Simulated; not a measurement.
We look at the adsorption energy of H2O on slab B, per molecule. Reaction: cell B + H2O (gas) → cell A. A negative value means that the right-hand side lies lower.

Cell A: a slab of Al2O3 (corundum, R-3c) cut along (0001), 123 atoms, hexagonal cell of 9.62 Å (80.1 Å²), symmetry P1 within 0.02 Å, 13.4 Å thick under 18 Å of vacuum, in-plane vectors held at the crystal's; planes from bottom to top: Al4O12 | Al8 | O12 | Al8 | O12 | Al4 × 2 | O12 | Al8 | O12 | Al8 | Al4O12 | H2O, its two faces unlike (dipole correction applied); surface Al and adsorbate: seven times Al bound to 3 O at 1.70 Å; H2O bound through O to 1 Al at 1.97 Å; against B it holds one H2O more, on one face of a 2 × 2 surface cell; spin state with PBE: run without spin, k-point mesh 3×3×1.
```xyz
123
Lattice="9.6175 0.0000 0.0000 -4.8087 8.3290 0.0000 0.0000 0.0000 31.0822" Properties=species:S:1:pos:R:3 pbc="T T T"
Al    -0.0144    -0.0124    19.8052
Al     2.3945     1.3741     8.7660
Al     0.0082     2.7740    18.9289
Al    -0.0099     2.7620     9.7479
Al     2.3947     1.3743    11.9307
Al    -0.0089     2.7630    12.3825
Al    -0.0098    -0.0140    10.0169
Al    -0.0094    -0.0147    14.0665
Al    -0.0093     2.7733    16.2907
Al    -0.0074    -0.0078    16.7297
Al     2.3943     1.3754    14.5997
Al     2.3965     1.3943    18.6621
O      3.2801    -0.0778     8.8684
O      3.9104     1.4431    19.8057
O     -1.5995     2.8666     8.8692
O      1.5937     2.6806    19.7962
O      0.6944     1.3334     8.8690
O      1.6903     0.0322    19.7992
O      0.9211     1.3788    13.2426
O      1.4866     2.7576    11.0385
O      3.1252     0.0944    13.2408
O     -0.7542     4.0604    11.0380
O      3.1357     2.6470    13.2438
O     -0.7619     1.4684    11.0377
O     -1.5180     2.7762    17.6420
O      1.4663    -0.0191    15.4317
O      0.7342     1.4613    17.6422
O     -0.7410     1.2701    15.4318
O      0.7236     4.0503    17.6102
O      1.6538     2.8755    15.4288
Al    -2.4142     4.1451    19.8066
Al    -0.0097     5.5384     8.7659
Al    -2.4154     6.9269    18.9329
Al    -2.4142     6.9267     9.7461
Al    -0.0095     5.5381    11.9302
Al    -2.4144     6.9267    12.3794
Al    -2.4143     4.1503    10.0169
Al    -2.4140     4.1511    14.0654
Al    -2.4130     6.9268    16.2945
Al    -2.4192     4.1484    16.7275
Al    -0.0090     5.5373    14.5987
Al     0.0024     5.5267    18.6527
O      0.8756     4.0866     8.8699
O      1.5140     5.5798    19.7792
O     -4.0041     7.0313     8.8684
O     -0.8207     6.8170    19.7999
O     -1.7099     5.4974     8.8684
O     -0.7096     4.1935    19.8078
O     -1.4834     5.5451    13.2403
O     -0.9174     6.9218    11.0365
O      0.7220     4.2601    13.2437
O     -3.1584     8.2253    11.0367
O      0.7313     6.8119    13.2416
O     -3.1669     5.6330    11.0366
O     -3.9197     6.9408    17.6456
O     -0.9490     4.1449    15.4211
O     -1.6788     5.6198    17.6407
O     -3.1487     5.4324    15.4301
O     -1.6524     8.2182    17.6400
O     -0.7519     7.0384    15.4291
Al     4.7991    -0.0118    19.8089
Al     7.2033     1.3740     8.7659
Al     4.7828     2.7675    18.9172
Al     4.7990     2.7622     9.7478
Al     7.2033     1.3741    11.9298
Al     4.7976     2.7624    12.3822
Al     4.7990    -0.0143    10.0169
Al     4.7983    -0.0143    14.0653
Al     4.7893     2.7580    16.2851
Al     4.8015    -0.0178    16.7282
Al     7.2039     1.3742    14.6000
Al     7.2041     1.3744    18.6615
O      8.0887    -0.0779     8.8692
O      8.7241     1.4479    19.7993
O      3.2091     2.8667     8.8698
O      6.3763     2.6544    19.7987
O      5.5032     1.3332     8.8692
O      6.5047     0.0141    19.8034
O      5.7309     1.3791    13.2413
O      6.2954     2.7578    11.0376
O      7.9353     0.0963    13.2421
O      4.0545     4.0603    11.0382
O      7.9443     2.6464    13.2418
O      4.0467     1.4683    11.0380
O      3.3163     2.7528    17.6093
O      6.2777    -0.0228    15.4294
O      5.5424     1.4480    17.6410
O      4.0712     1.2575    15.4205
O      5.5555     4.0563    17.6352
O      6.4564     2.8751    15.4282
Al     2.3946     4.1487    20.1938
Al     4.7989     5.5384     8.7657
Al     2.3935     6.9066    18.9180
Al     2.3945     6.9267     9.7477
Al     4.7984     5.5384    11.9304
Al     2.3951     6.9256    12.3822
Al     2.3945     4.1503    10.0181
Al     2.3945     4.1502    14.0828
Al     2.4021     6.9202    16.2850
Al     2.3941     4.1491    16.7683
Al     4.7977     5.5385    14.5990
Al     4.7815     5.5289    18.6523
O      5.6841     4.0865     8.8689
O      6.3087     5.5989    19.8034
O      0.8051     7.0311     8.8689
O      3.9762     6.8133    19.8264
O      3.0989     5.4975     8.8697
O      4.0741     4.1893    19.7799
O      3.3258     5.5441    13.2438
O      3.8911     6.9222    11.0380
O      5.5312     4.2602    13.2417
O      1.6503     8.2248    11.0376
O      5.5414     6.8115    13.2410
O      1.6425     5.6329    11.0381
O      0.8958     6.9346    17.6348
O      3.8681     4.1471    15.4282
O      3.1442     5.6476    17.6118
O      1.6609     5.4283    15.4283
O      3.1634     8.2237    17.6481
O      4.0612     7.0488    15.4222
O      2.6549     4.5761    22.0943
H      3.6033     4.8239    22.0866
H      2.1637     5.4139    22.2087
```

Cell B: a slab of Al2O3 (corundum, R-3c) cut along (0001), 120 atoms, hexagonal cell of 9.62 Å (80.1 Å²), symmetry P-3 within 0.02 Å, 11.1 Å thick under 17 Å of vacuum, in-plane vectors held at the crystal's; planes from bottom to top: Al4O12 | Al8 | O12 | Al4 × 2 | O12 | Al4 × 2 | O12 | Al4 × 2 | O12 | Al8 | Al4O12; clean surfaces, whose outermost Al have relaxed inwards, nearly into the O planes: eight times Al bound to 3 O at 1.70 Å; spin state with PBE: run without spin, k-point mesh 3×3×1.
```
CELL_PARAMETERS angstrom
      9.61749     0.00000     0.00000
     -4.80874     8.32899     0.00000
      0.00000     0.00000    28.63088
ATOMIC_POSITIONS crystal
  Al 0.00000 0.00000 0.69447
  Al 0.33333 0.16667 0.30553
  Al 0.16667 0.33333 0.66024
  Al 0.16667 0.33333 0.33976
  Al 0.33333 0.16667 0.41595
  Al 0.16667 0.33333 0.43182
  Al 0.00000 0.00000 0.34922
  Al 0.00000 0.00000 0.49087
  Al 0.16667 0.33333 0.56818
  Al 0.00000 0.00000 0.58405
  Al 0.33333 0.16667 0.50913
  Al 0.33333 0.16667 0.65078
  O  0.33826 0.99234 0.30912
  O  0.49507 0.17433 0.69088
  O  0.00766 0.34592 0.30912
  O  0.32567 0.32075 0.69088
  O  0.15408 0.16174 0.30912
  O  0.17925 0.00493 0.69088
  O  0.18050 0.16732 0.46184
  O  0.32201 0.33277 0.38483
  O  0.33268 0.01318 0.46184
  O  0.16723 0.48923 0.38483
  O  0.48682 0.31950 0.46184
  O  0.01077 0.17799 0.38483
  O  0.01132 0.33389 0.61517
  O  0.15283 0.99935 0.53816
  O  0.16611 0.17743 0.61517
  O  0.00065 0.15349 0.53816
  O  0.32257 0.48868 0.61517
  O  0.34651 0.34717 0.53816
  Al 0.00000 0.50000 0.69447
  Al 0.33333 0.66667 0.30553
  Al 0.16667 0.83333 0.66024
  Al 0.16667 0.83333 0.33976
  Al 0.33333 0.66667 0.41595
  Al 0.16667 0.83333 0.43182
  Al 0.00000 0.50000 0.34922
  Al 0.00000 0.50000 0.49087
  Al 0.16667 0.83333 0.56818
  Al 0.00000 0.50000 0.58405
  Al 0.33333 0.66667 0.50913
  Al 0.33333 0.66667 0.65078
  O  0.33826 0.49234 0.30912
  O  0.49507 0.67433 0.69088
  O  0.00766 0.84592 0.30912
  O  0.32567 0.82075 0.69088
  O  0.15408 0.66174 0.30912
  O  0.17925 0.50493 0.69088
  O  0.18050 0.66732 0.46184
  O  0.32201 0.83277 0.38483
  O  0.33268 0.51318 0.46184
  O  0.16723 0.98923 0.38483
  O  0.48682 0.81950 0.46184
  O  0.01077 0.67799 0.38483
  O  0.01132 0.83389 0.61517
  O  0.15283 0.49935 0.53816
  O  0.16611 0.67743 0.61517
  O  0.00065 0.65349 0.53816
  O  0.32257 0.98868 0.61517
  O  0.34651 0.84717 0.53816
  Al 0.50000 0.00000 0.69447
  Al 0.83333 0.16667 0.30553
  Al 0.66667 0.33333 0.66024
  Al 0.66667 0.33333 0.33976
  Al 0.83333 0.16667 0.41595
  Al 0.66667 0.33333 0.43182
  Al 0.50000 0.00000 0.34922
  Al 0.50000 0.00000 0.49087
  Al 0.66667 0.33333 0.56818
  Al 0.50000 0.00000 0.58405
  Al 0.83333 0.16667 0.50913
  Al 0.83333 0.16667 0.65078
  O  0.83826 0.99234 0.30912
  O  0.99507 0.17433 0.69088
  O  0.50766 0.34592 0.30912
  O  0.82567 0.32075 0.69088
  O  0.65408 0.16174 0.30912
  O  0.67925 0.00493 0.69088
  O  0.68050 0.16732 0.46184
  O  0.82201 0.33277 0.38483
  O  0.83268 0.01318 0.46184
  O  0.66723 0.48923 0.38483
  O  0.98682 0.31950 0.46184
  O  0.51077 0.17799 0.38483
  O  0.51132 0.33389 0.61517
  O  0.65283 0.99935 0.53816
  O  0.66611 0.17743 0.61517
  O  0.50065 0.15349 0.53816
  O  0.82257 0.48868 0.61517
  O  0.84651 0.34717 0.53816
  Al 0.50000 0.50000 0.69447
  Al 0.83333 0.66667 0.30553
  Al 0.66667 0.83333 0.66024
  Al 0.66667 0.83333 0.33976
  Al 0.83333 0.66667 0.41595
  Al 0.66667 0.83333 0.43182
  Al 0.50000 0.50000 0.34922
  Al 0.50000 0.50000 0.49087
  Al 0.66667 0.83333 0.56818
  Al 0.50000 0.50000 0.58405
  Al 0.83333 0.66667 0.50913
  Al 0.83333 0.66667 0.65078
  O  0.83826 0.49234 0.30912
  O  0.99507 0.67433 0.69088
  O  0.50766 0.84592 0.30912
  O  0.82567 0.82075 0.69088
  O  0.65408 0.66174 0.30912
  O  0.67925 0.50493 0.69088
  O  0.68050 0.66732 0.46184
  O  0.82201 0.83277 0.38483
  O  0.83268 0.51318 0.46184
  O  0.66723 0.98923 0.38483
  O  0.98682 0.81950 0.46184
  O  0.51077 0.67799 0.38483
  O  0.51132 0.83389 0.61517
  O  0.65283 0.49935 0.53816
  O  0.66611 0.67743 0.61517
  O  0.50065 0.65349 0.53816
  O  0.82257 0.98868 0.61517
  O  0.84651 0.84717 0.53816
```

Reference: an isolated H2O molecule (singlet) in a box of 11 × 13 × 13 Å.

All numbers come from an electronic-structure code, plane waves with PAW, the program's default PAW set, cutoff 420 eV, 500 eV for r2SCAN. The structures are at rest with PBE, within the held lattices; other levels are single points on them. HSE06 runs on coarser k-point meshes, mended by the PBE difference between the two meshes. Neutral cells; Fermi-Dirac smearing of at most 0.05 eV in the solids, energies taken to zero width. The lattices are those relaxed with PBE, so at other levels the solids can be strained, which adds to the spread. Larger cells are relaxed from a start prepared with the learned potential CHGNet, on a coarser mesh till forces fall under 0.03 eV/Å, which some starts already meet. A dispersion term (D3(BJ), or D4 for r2SCAN) was computed beside these levels and is taken off wherever the name lacks it. The PAW files were made for PBE and serve at the other functionals too. Space groups of crystals are read within 0.01 Å. Static lattices, no vibrational contributions. The structures are the rest points that the relaxations reached, not proven lowest. Values are for these cell sizes. Cell B has symmetry P-3 within 0.02 Å and got no random move, so less symmetric positions, which may lie lower, weren't tried.

**Question.** Give the value at the level PBE.

**Answer.** -1.13 eV, for cell B + H2O (gas) → cell A.

**Question.** What do the other levels give, and how wide is the spread?

**Answer.** 
```tsv
Method	value (eV)	less PBE
r2SCAN	-1.31	-0.18
HSE06	-1.20	-0.07
```

The levels shown span 0.18 eV, from r2SCAN (-1.31) to PBE (-1.13).
